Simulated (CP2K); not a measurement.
A short convergence ladder for PbTiO3 (Pm-3m, 5 atoms in the cell)

```yaml
crystal:
  lattice:
    - [3.98985, 0.00000, 0.00000]
    - [0.00000, 3.98985, 0.00000]
    - [0.00000, 0.00000, 3.98985]
  atoms:
    - { symbol: Ti, position: [0.50000, 0.50000, 0.50000] }
    - { symbol: Pb, position: [0.00000, 0.00000, 0.00000] }
    - { symbol: O, position: [0.50000, 0.00000, 0.50000] }
    - { symbol: O, position: [0.00000, 0.50000, 0.50000] }
    - { symbol: O, position: [0.50000, 0.50000, 0.00000] }
```

Base method: CP2K with PBE, GPW, DZVP-MOLOPT-SR-GTH basis, GTH-PBE potentials (GTH_POTENTIALS).

Base settings: CUTOFF = 600 Ry; REL_CUTOFF = 40 Ry; SMEAR/METHOD = FERMI_DIRAC; ELECTRONIC_TEMPERATURE = 232.09 K; KPOINTS/SCHEME = MONKHORST-PACK 3 3 3; XC_FUNCTIONAL = PBE; Ti/BASIS_SET = DZVP-MOLOPT-SR-GTH; Ti/POTENTIAL = GTH-PBE-q12; Pb/BASIS_SET = DZVP-MOLOPT-SR-GTH; Pb/POTENTIAL = GTH-PBE-q4.

Core times come from one kind of shared machine, to one figure; runs under 30 s give none.

**The size of the supercell around a displaced atom**

On PbTiO3 (Pm-3m, 10 atoms in the cell), and larger cells.

In this ladder: GAMMA_CENTERED = T.

Steps: 2 x 1 x 1 supercell, one Pb atom moved by 0.02 angstrom along z; 2 x 2 x 1 supercell, one Pb atom moved by 0.02 angstrom along z; 2 x 2 x 2 supercell, with the same move. The k-meshes are 2 x 3 x 3, 2 x 2 x 3 and 2 x 2 x 2, so they are not equally dense in all steps. The first two cells are one unit cell thick along z, so there the moved atom's nearest Pb neighbours along z are its own images and move with it; only the last cell separates them.

Only quantities that move along the ladder and can be compared are tabulated.

```tsv
atoms	largest change of a force by the displacement (eV/Å)	core time / last (rough)
10	0.0236	0.3
20	0.0224	0.4
40	0.0679	1
```

Smallest size that holds the largest change of a force by the displacement within 0.005 eV/Å: not settled: the last two steps still differ by 0.045 eV/Å, over half the tolerance, so the ladder does not show it.

On the base run: the starting cell has typed, rounded lattice constants, without a prior relaxation at this level. Its lattice was rescaled by up to half a per cent. Spin polarisation is off, so a magnetic state, if there is one, cannot be reached. Values carry the incompleteness of an atom-centred basis.

Geometry of the run shown, against that cell: 2 x 2 x 2 supercell, one Pb atom moved by 0.02 angstrom along z.

Left out of this page: 1 run of the series stopped by limits of time or memory.
